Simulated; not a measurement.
Formation energies of neutral defects against the elements (graphite for carbon, diatomic gases, S8), in germanium (eV), each at one geometry relaxed with PBE and evaluated with PBE, r2SCAN. Set-up: 64-site cell; 2×2×2 shifted k-points; no spin–orbit coupling; no Hubbard U; the functional closes the host's gap; finite-size errors of tenths of an eV. The rows are drawn at random from this host's settled ones; left out are rows whose spin state changes with the functional.

| defect | PBE | r2SCAN |
|---|---|---|
| Zn on the Ge site | 0.83 | 1.04 |
| Sn on the Ge site | 0.22 | -0.03 |
| Se on the Ge site | 0.62 | 0.93 |
| Si on the Ge site | 0.07 | 0.11 |
| Ge vacancy | 1.96 | 2.92 |
| Au on the Ge site | 0.77 | 1.07 |
| S on the Ge site | 0.70 | 1.06 |
| Cu on the Ge site | 1.14 | 1.56 |
| Ni on the Ge site | 0.58 | 1.12 |

PBE less r2SCAN: over the 9 rows with both numbers, mean -0.32 eV, median -0.31 eV, mean size 0.38 eV, from -0.97 to 0.25 eV.
